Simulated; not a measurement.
Functionals compared on the (111)A surface of zinc-blende InP (in the relaxation like top atoms buckled by 0.4 Å), In-terminated, 2x2 with 3 NH2 on 4 top atoms (bottom of the slab: 3 H on 4 bottom sites), in the program (plane waves, PAW). The structure was relaxed with PBE; the other rows are single points on it. Cutoff 420 eV (500 eV for r2SCAN).

Slab: 44 atoms, 15.3 Å thick at the start with caps and adatoms; k 3x3x1, smearing 0.025 eV, dipole-corrected; 8 atoms held, the rest relaxed; no symmetry held; no spin, no spin-orbit, no U. It is one candidate, not shown to be the stable structure of the face. These notes are the PBE run's.

```tsv
functional	gap of the slab on its k-mesh (eV)	highest filled level below the top vacuum level (eV)	rough cost of the single point
PBE	0.91	5.26	–
r2SCAN	1.29	5.50	very roughly 7 core-minutes
```

The program is an electronic-structure code.
